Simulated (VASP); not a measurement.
# KTaO3: stress against strain

KTaO3 (cubic perovskite, Pm-3m, 12.761 Å³/atom and stress up to 0.19 GPa in the relaxed cell, cube axes along x, y and z) under an equal strain ε along x and y, with z held. r2SCAN in VASP (plane waves, PAW), 600 eV, 8×8×8 Γ-centred mesh, Gaussian smearing 0.05 eV; ions are relaxed, or left where forces stay under 0.02 eV/Å, within the symmetry of each cell. Stress is positive for a compressed cell.

Here s stands for strain and y for stress xx.

```
strain (%)  stress xx (GPa)
----------  ---------------
-3.00                     ?
-1.50                  8.80
-1.00                  5.63
-0.50                  2.63
0.00                  -0.19
0.50                  -2.83
1.00                  -5.31
1.50                  -7.64
```

### Question
Using a straight line, estimate the missing y at s = -3.00 from the other rows, showing the fit.

### Answer
Means: s 0, y 0.156. About the means, the sum of products is -38.330 and the sum of squares of s is 7.0000; the slope is their ratio. Least squares gives y = 0.156 - 5.4757·s. Residuals (row less fit): 0.430, -0.002, -0.264, -0.346, -0.248, 0.010, 0.418; standard error 0.349 (degrees of freedom: 5). The slope gives the elastic constants C11 + C12 = 548 ± 13 GPa (± standard error of the fit, which holds the terms cut off). At the withheld row, y = 0.156 - 5.4757 × (-3.0) = 16.583 GPa. The calculation gives 19.59 GPa, 3.007 GPa above the prediction (11.0 % of the range of y in the table). The row lies outside the fitted rows, so this is an extrapolation. From the scatter of the fitted rows alone, a prediction at this place has a standard error of 0.545 GPa, so the miss is 5.5 times that.

A polynomial of degree 2 through the 11 other runs of the series gives 19.42 there, so most of the miss is curvature that the fit leaves out. The primitive cell can neither tilt nor turn polar against its symmetry, as such crystals can under strain. Rows are the converged runs of the series near zero and its far end, less any whose ions stayed unrelaxed beside relaxed ones; series whose fitted rows scatter by over a few per cent of the range, as at a crossing or softening among them, aren't shown in this form. Most that stay on the fit to the last digits aren't either.
